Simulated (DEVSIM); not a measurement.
System: Al/HfO2/SiO2/p-Si capacitor, at 300 K.

```csv
layer (left to right),material,thickness (nm),Na (cm⁻³)
1,HfO2,28.0,-
2,SiO2,0.650,-
3,Si,1400,1.7e17
```

Metal gate on the left, work function 4.1 eV. Fixed charge at the semiconductor interface 0 cm⁻² (in units of +e); interface traps 2.7e12 cm⁻² eV⁻¹, uniform in energy, neutral level at 0.5 of the gap above the valence band.

The device is made up for the run: typed textbook-type constants, with dimensions and the other settings drawn at random. Values at 300 K; Nc and Nv go as T^1.5, mobilities as T to minus their exponent, the gap by Varshni's rule with the affinity fixed.

| parameter | HfO2 | SiO2 | Si |
|---|---|---|---|
| gap (eV) | 5.7 | 9 | 1.124 |
| affinity (eV) | 2.5 | 0.9 | 4.05 |
| permittivity | 22 | 3.9 | 11.7 |
| Nc (cm⁻³) | - | - | 2.86e19 |
| Nv (cm⁻³) | - | - | 3.1e19 |
| Varshni α (eV/K) | - | - | 0.000473 |
| Varshni β (K) | - | - | 636 |

DEVSIM, 1D Poisson equation in equilibrium, Boltzmann statistics, complete ionisation; no quantum confinement or tunnelling. Metal contacts follow the ideal Schottky-Mott rule: no Fermi-level pinning, no interface dipoles.

Base results: flat-band voltage (V) -1.24; minimum of the low-frequency capacitance (μF/cm²) 0.297; capacitance of the dielectric stack (μF/cm²) 0.615.

Task: What follows from this one change: HfO2 thickness 0.028 → 0.015 μm?

Result: flat-band voltage -1.24 → -1.12 V; minimum of the low-frequency capacitance 0.297 → 0.372 μF/cm²; capacitance of the dielectric stack 0.615 → 1.04 μF/cm².

Task: What follows from this one change: interface trap density 2.7e+12 → 1e+10 cm^-2 eV^-1?

Result: flat-band voltage -1.24 → -0.94 V; minimum of the low-frequency capacitance 0.297 → 0.121 μF/cm²; capacitance of the dielectric stack little changed (0.615 μF/cm²).

Task: What follows from this one change: temperature 300 → 400 K?

Result: flat-band voltage -1.24 → -1.10 V; minimum of the low-frequency capacitance little changed (0.303 μF/cm²); capacitance of the dielectric stack little changed (0.615 μF/cm²).

Task: What follows from this one change: fixed charge 0 → 1.335e+12 cm^-2?

Result: flat-band voltage -1.24 → -1.59 V; minimum of the low-frequency capacitance little changed (0.297 μF/cm²); capacitance of the dielectric stack little changed (0.615 μF/cm²).

Task: What follows from this one change: substrate doping 1.7e+17 → 3.4e+16 cm^-3?

Result: flat-band voltage -1.24 → -1.17 V; minimum of the low-frequency capacitance 0.297 → 0.277 μF/cm²; capacitance of the dielectric stack little changed (0.615 μF/cm²).
